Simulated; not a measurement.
## A computed series for Bi: element substitutions

Start from Bi in the A7 type structure (space group R-3m, No. 166; a = 4.4730 Å, c = 11.2799 Å (hexagonal axes)).

Each row replaces one element on all its sites; cell and atoms are relaxed.

Level of theory: PBEsol-D3(BJ) (PAW; 420 eV plane waves; no spin-orbit coupling), earlier PAW set.

### Question
Only one of these keeps the space group of the base. Which?
A) Bi → Rh
B) Bi → P
C) Bi → B

### Answer
B, Bi → P. Computed: Bi → Rh: Pm-3m (No. 221); Bi → P: R-3m (No. 166); Bi → B: Pm-3m (No. 221)

No phonon test of stability was made. As relaxed here, Rh and B are hypothetical phases, not in the database extracts checked. For P in this form, whether it has been made was not checked. The final runs are not spin-polarised. Rh has a high density of states at the Fermi level and may be magnetic at this level. The D3 term's C6 switches between coordination references near this geometry, which can add small steps to energies. This is not the structure that P has at room temperature and ambient pressure.
